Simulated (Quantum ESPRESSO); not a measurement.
Quantum ESPRESSO 7.5, DFT, PBE, plane waves, PseudoDojo 0.5 standard norm-conserving PBE (local tails restored to the Coulomb form): zinc-blende GaAs, 2 atoms. Basis and mesh were picked for this test and aren't claimed converged.

```json
{
  "cell": "4.00, 4.00, 4.00 Å; 60, 60, 60°",
  "task": "scf",
  "k mesh": "10×10×10",
  "ecutwfc": "84 Ry",
  "ecutrho": "336 Ry",
  "occupations": "smearing",
  "smearing": "gaussian",
  "degauss": "0.005 Ry",
  "conv_thr": "2e-09 Ry",
  "tprnfor": "true",
  "tstress": "false",
  "k-point pools (-nk)": "16",
  "mixing_mode": "plain (default)",
  "mixing_beta": "0.7 (default)",
  "mixing_ndim": "8 (default)",
  "k-points computed": "47",
  "bands": "18",
  "electrons": "28",
  "G-vectors of the density": "31775",
  "FFT grid": "45×45×45",
  "symmetry_operations": "24"
}
```

Machine: one whole node, AMD EPYC (Zen 5), 96 cores on 1 socket, no SMT, 12 L3 cache groups; 94 cores' worth of CPU time may be used.

Times are wall-clock medians of two to five runs, from launch to exit, with nothing else on the machine. Unless noted, each process is bound to its own block of adjacent cores. Build: conda-forge: Open MPI 5.0, OpenMP, OpenBLAS 0.3.34 (pthreads), FFTW, ScaLAPACK, ELPA. Other compilers and libraries give other times. Scratch files lie in a memory file system.

First run (16 ranks, diagonalization = david (default), diago_cg_maxiter = 20 (default), diago_rmm_ndim = 4 (default), diago_thr_init = not set, diago_full_acc = false (default)):

```
     init_run     :      0.42s CPU      0.43s WALL (       1 calls)
     electrons    :      1.39s CPU      1.41s WALL (       1 calls)
     forces       :      0.04s CPU      0.04s WALL (       1 calls)

     Called by init_run:
     wfcinit      :      0.10s CPU      0.11s WALL (       1 calls)
     potinit      :      0.06s CPU      0.06s WALL (       1 calls)
     hinit0       :      0.25s CPU      0.25s WALL (       1 calls)

     Called by electrons:
     c_bands      :      1.00s CPU      1.02s WALL (       8 calls)
     sum_band     :      0.19s CPU      0.19s WALL (       8 calls)
     v_of_rho     :      0.14s CPU      0.15s WALL (       8 calls)
     mix_rho      :      0.01s CPU      0.01s WALL (       8 calls)

     Called by c_bands:
     init_us_2    :      0.05s CPU      0.05s WALL (      54 calls)
     cegterg      :      0.81s CPU      0.82s WALL (      24 calls)

     Called by *egterg:
     cdiaghg      :      0.01s CPU      0.01s WALL (      75 calls)
     h_psi        :      0.80s CPU      0.81s WALL (      81 calls)
     g_psi        :      0.01s CPU      0.01s WALL (      54 calls)

     Called by h_psi:
     h_psi:calbec :      0.03s CPU      0.03s WALL (      81 calls)
     vloc_psi     :      0.74s CPU      0.75s WALL (      81 calls)
     add_vuspsi   :      0.02s CPU      0.02s WALL (      81 calls)

     General routines
     calbec       :      0.03s CPU      0.03s WALL (      93 calls)
     fft          :      0.12s CPU      0.13s WALL (      91 calls)
     ffts         :      0.00s CPU      0.00s WALL (       8 calls)
     fftw         :      0.78s CPU      0.79s WALL (    2706 calls)

     Parallel routines

     PWSCF        :      1.89s CPU      1.93s WALL
```

Second run:

```
     init_run     :      0.42s CPU      0.43s WALL (       1 calls)
     electrons    :      3.16s CPU      3.19s WALL (       1 calls)
     forces       :      0.04s CPU      0.04s WALL (       1 calls)

     Called by init_run:
     wfcinit      :      0.11s CPU      0.11s WALL (       1 calls)
     potinit      :      0.05s CPU      0.06s WALL (       1 calls)
     hinit0       :      0.25s CPU      0.25s WALL (       1 calls)

     Called by electrons:
     c_bands      :      2.53s CPU      2.54s WALL (      13 calls)
     sum_band     :      0.30s CPU      0.31s WALL (      13 calls)
     v_of_rho     :      0.23s CPU      0.25s WALL (      13 calls)
     mix_rho      :      0.02s CPU      0.02s WALL (      13 calls)

     Called by c_bands:
     init_us_2    :      0.07s CPU      0.07s WALL (      84 calls)
     ccgdiagg     :      1.83s CPU      1.84s WALL (      39 calls)
     wfcrot       :      0.50s CPU      0.50s WALL (      36 calls)

     Called by *cgdiagg:
     h_psi        :      2.05s CPU      2.06s WALL (    1923 calls)

     Called by h_psi:
     h_psi:calbec :      0.16s CPU      0.16s WALL (    1923 calls)
     vloc_psi     :      1.65s CPU      1.66s WALL (    1923 calls)
     add_vuspsi   :      0.23s CPU      0.23s WALL (    1923 calls)
     hs_1psi      :      1.59s CPU      1.60s WALL (    1887 calls)
     s_1psi       :      0.11s CPU      0.11s WALL (    1887 calls)

     General routines
     calbec       :      0.25s CPU      0.26s WALL (    3822 calls)
     fft          :      0.15s CPU      0.15s WALL (     141 calls)
     ffts         :      0.01s CPU      0.01s WALL (      13 calls)
     fftw         :      1.64s CPU      1.65s WALL (    5772 calls)

     Parallel routines

     PWSCF        :      3.66s CPU      3.71s WALL
```

Q: Both blocks come from the same system on the same machine. Which change was made from the first run to the second?
(A) diago_thr_init = 1e-05
(B) diago_full_acc = true
(C) diagonalization = cg, diago_cg_maxiter = 5
(D) diagonalization = rmm-davidson, diago_rmm_ndim = 2

A: C, diagonalization = cg, diago_cg_maxiter = 5. The Davidson routine cegterg gives way to the conjugate-gradient routine ccgdiagg, and the time in c_bands rises from 1.02 s to 2.54 s, much of it in applying the local potential by FFTs (vloc_psi): 0.75 s to 1.7 s. The other changes gave 3.0 s (diagonalization = rmm-davidson, diago_rmm_ndim = 2), 2.5 s (diago_thr_init = 1e-05), 2.6 s (diago_full_acc = true), against 4.3 s here and 2.5 s at first.
